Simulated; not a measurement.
We consider fluorite AuAl2, described by BLYP (plane waves, PAW).

The run printed, among other lines:

```
Crystal: 3 atoms, lattice volume = 61.329 Å³
Basis set: ecut = 520 eV, 1639 PW (Γ), exchange–correlation on 72×72×72 points (8 copies of the dense FFT grid, shifted against one another)
Bands: 17, of which v1, the nominal top of the filled ones, is band 13 counted from 1 (12 counted from 0)
Symmetry: 48 space group operations
Space group: Fm-3m (ITA 225), of the structure as read, at distance tolerance 3.9e-5 Å
k-points: 145 of 4096
Functional: x = b88, c = lyp
SCF iter   1: F=—  HF=-14258.696813 eV  |F-HF|=—  |Δ(HF+E_count)|=         —  Δρ=6.29e-3  dr2=3.93e-2
SCF iter   2: F=—  HF=-14258.694907 eV  |F-HF|=—  |Δ(HF+E_count)|=   1.91e-3  Δρ=6.22e-3  dr2=2.58e-2
  ...
SCF iter   6: F=—  HF=-14258.689560 eV  |F-HF|=—  |Δ(HF+E_count)|=   7.68e-7  Δρ=5.02e-6  dr2=8.78e-9
SCF iter   7: F=-14258.689560 eV  HF=-14258.689560 eV  |F-HF|=2.00e-10  |Δ(HF+E_count)|=   1.95e-8  Δρ=6.80e-7  dr2=9.74e-11
SCF 1 converged in 7 iterations: F = -14258.689560 eV  dr2 = 9.74e-11
SCF converged after 7 iterations
Free energy (F): -14258.689560 eV
Internal energy: -14258.680640 eV  (E = F + TS)
E sigma→0 (E₀):  -14258.685100 eV
Fermi energy:    10.021473 eV
--- Forces (eV/Å), atoms counted from 1 ---
  atom   1  Al    -0.00000000     0.00000000     0.00000000
  atom   2  Al    -0.00000000     0.00000000     0.00000000
  atom   3  Au    -0.00000000     0.00000000     0.00000000
--- Stress (GPa, compression-positive) ---
       -4.269115       0.000000      -0.000000
        0.000000      -4.269115       0.000000
        0.000000      -0.000000      -4.269115
  P = ⅓ Tr σ = -4.2691 GPa (-42.691 kbar)
```

**Question.** Write an input file that could have produced this run (the log leaves some choices open).

**Answer.** One answer among several that fit: 
Input:
```yaml
crystal:
  lattice:
    - [0.0, 3.1300060102, 3.1300060102]
    - [3.1300060102, 0.0, 3.1300060102]
    - [3.1300060102, 3.1300060102, 0.0]
  atoms:
    - { symbol: Al, position: [0.25, 0.25, 0.25] }
    - { symbol: Al, position: [0.75, 0.75, 0.75] }
    - { symbol: Au, position: [0.0, 0.0, 0.0] }
basis:
  ecutwfc: 520
  ecutrho_ratio: 4
  xc_grid: 2
kpoints:
  mp_grid: { grid: [16, 16, 16] }
hamiltonian:
  xc: blyp
  dispersion: none
  pseudopotentials: { kind: paw }
scf:
  occupations: { method: fermi_dirac, width: 0.05 }
  convergence: { dr2_threshold: 0.0000000003 }
output:
  forces: true
  stress: true
  eigenvalues: true
```

The cell is one volume of an energy–volume scan, off the minimum.

The PAW data were made under PBE.

Note: the cell is over a tenth larger than the published one: this point of the scan is stretched beyond the level's own minimum, as the negative pressure shows, so the excess is not a measure of BLYP's error in the volume.

The result took very roughly 15 core-seconds.
